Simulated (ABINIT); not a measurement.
A self-consistent single point of SiC (P6_3mc, 8 atoms in the cell) with ABINIT.

Method: LDA (PW92), norm-conserving pseudopotentials (PseudoDojo nc-sr-04 LDA standard) (plane waves; ABINIT).

```yaml
crystal:
  lattice:
    - [3.02814, 0.00000, 0.00000]
    - [-1.51407, 2.62245, 0.00000]
    - [0.00000, 0.00000, 9.91336]
  atoms:
    - { symbol: Si, position: [0.00000, 0.00000, 0.00000] }
    - { symbol: Si, position: [0.00000, 0.00000, 0.50000] }
    - { symbol: Si, position: [0.66667, 0.33333, 0.75018] }
    - { symbol: Si, position: [0.33333, 0.66667, 0.25018] }
    - { symbol: C, position: [0.00000, 0.00000, 0.81216] }
    - { symbol: C, position: [0.00000, 0.00000, 0.31216] }
    - { symbol: C, position: [0.66667, 0.33333, 0.56329] }
    - { symbol: C, position: [0.33333, 0.66667, 0.06329] }
```

Reference input (self-consistent single point, DFT, PBE, plane waves, norm-conserving pseudopotentials (PseudoDojo nc-sr-05 PBE standard)): pseudos = [Si.upf, C.upf]; ecut = 1116 eV; ixc = 11; occopt = 7; tsmear = 0.00734986 Ha; ngkpt = 12 12 4; nshiftk = 1; shiftk = 0 0 0; potentials = PseudoDojo nc-sr-05 PBE standard; nband = 22; kptopt = 1; nstep = 50. This run's input differs from it in these lines:

```diff
@@ -1,2 +1,2 @@
-# SiC, PseudoDojo nc-sr-05 PBE standard
+# SiC, PseudoDojo nc-sr-04 LDA standard
 pp_dirpath "./"
@@ -22,3 +22,3 @@
 ecut 1116 eV
-ixc 11
+ixc 7
 occopt 7
```

Its files differ too (potentials: PseudoDojo nc-sr-05 PBE standard → PseudoDojo nc-sr-04 LDA standard).

Output (repeated stretches shortened):

```
--- !BeginCycle
solver: {iscf: 7, nstep: 50, nline: 4, wfoptalg: 0, }
tolerances: {tolvrs: 1.00E-12, }
...

     iter   Etot(hartree)      deltaE(h)  residm     vres2
 ETOT  1  -40.834306142752    -4.083E+01 4.308E-02 1.994E+03
 ETOT  2  -41.095594420518    -2.613E-01 1.808E-02 8.089E+02
 ETOT  3  -41.265527436364    -1.699E-01 8.905E-03 9.800E-01
 ETOT  4  -41.265779222633    -2.518E-04 3.627E-03 2.339E-02
 ETOT  5  -41.265781964182    -2.742E-06 1.780E-03 1.691E-03
   [... 3 lines left out ...]
 ETOT  9  -41.265782165814    -1.028E-11 3.499E-04 5.597E-09
 ETOT 10  -41.265782165815    -4.050E-13 2.114E-04 2.826E-10
 ETOT 11  -41.265782165815    -4.903E-13 1.753E-04 1.401E-11
 ETOT 12  -41.265782165815     2.132E-14 1.224E-04 5.918E-14
 At SCF step   12       vres2   =  5.92E-14 < tolvrs=  1.00E-12 =>converged.

 Cartesian components of stress tensor (hartree/bohr^3)
  sigma(1 1)= -2.17846449E-04  sigma(3 2)=  0.00000000E+00
  sigma(2 2)= -2.17846449E-04  sigma(3 1)=  0.00000000E+00
  sigma(3 3)= -2.35898709E-04  sigma(2 1)= -2.54665594E-13

 ----iterations are completed or convergence reached----

 reduced coordinates (array xred) for    8 atoms
       0.000000000000      0.000000000000     -0.000000000000
       0.000000000000      0.000000000000      0.500000000000
       0.666666666667      0.333333333333      0.750180000000
       0.333333333333      0.666666666667      0.250180000000
       0.000000000000      0.000000000000      0.812160000000
       0.000000000000      0.000000000000      0.312160000000
   [... lines left out ...]
 Fermi (or HOMO) energy (eV) =   8.65777   Average Vxc (eV)= -11.67363
   [... lines left out ...]
total_energy        : -4.12657821658150E+01
total_energy_eV     : -1.12289903879713E+03
band_energy         :  1.91809427055445E+00
...

-Cartesian components of stress tensor (GPa)         [Pressure=  6.5863E+00 GPa]
- sigma(1 1)= -6.40926272E+00  sigma(3 2)=  0.00000000E+00
- sigma(2 2)= -6.40926272E+00  sigma(3 1)=  0.00000000E+00
- sigma(3 3)= -6.94037848E+00  sigma(2 1)= -7.49251920E-09

 Calculation completed.
```

The run converged in 12 iterations. Against the reference run the pressure goes from 15.56 to 6.59 GPa, the largest force stays at 0.366 eV/Å and the gap on the mesh goes from 2.213 to 2.176 eV.

The starting cell was generated: these elements placed on a structure prototype, without a prior relaxation; it need not be a known phase or ordering of this composition. Its lattice was rescaled by a random factor within 2.5 % of one. With a pressure of about 7 GPa the cell is away from its equilibrium volume at this level.

Cost on one core of a shared machine: roughly 5 min.
